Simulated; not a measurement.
A bare Ag wire along [100], 9 atoms a period, stretched and compressed along its axis from its relaxed period of 2.827 Å, atoms relaxed at each length.

The numbers are results of PBE (plane waves to 420 eV, PAW), not measurements. Mesh 1×1×16. No spin polarisation. Isolated but for its images some 11 Å away. An idealised model, cut from the bulk lattice. Symmetry and one short period hold its shape; lower forms weren't sought. Values not marked SOC lack spin–orbit coupling. Buckling under compression is shut out by symmetry and the short period. Energies are free energies at a Fermi–Dirac width of 0.05 eV, from the unstrained cell.

```json
[
 {"strain (%)": "-3.0", "energy (meV a period)": "+73", "axial force (nN)": "-3.12"},
 {"strain (%)": "-1.5", "energy (meV a period)": "+15", "axial force (nN)": "-1.29"},
 {"strain (%)": "0.0", "energy (meV a period)": "0", "axial force (nN)": "0.00"},
 {"strain (%)": "+1.5", "energy (meV a period)": "+8", "axial force (nN)": "+0.49"},
 {"strain (%)": "+3.0", "energy (meV a period)": "+20", "axial force (nN)": "+0.39"},
 {"strain (%)": "+6.0", "energy (meV a period)": "+31", "axial force (nN)": "+0.46"}
]
```

The slope of the force at zero strain is 59 nN.
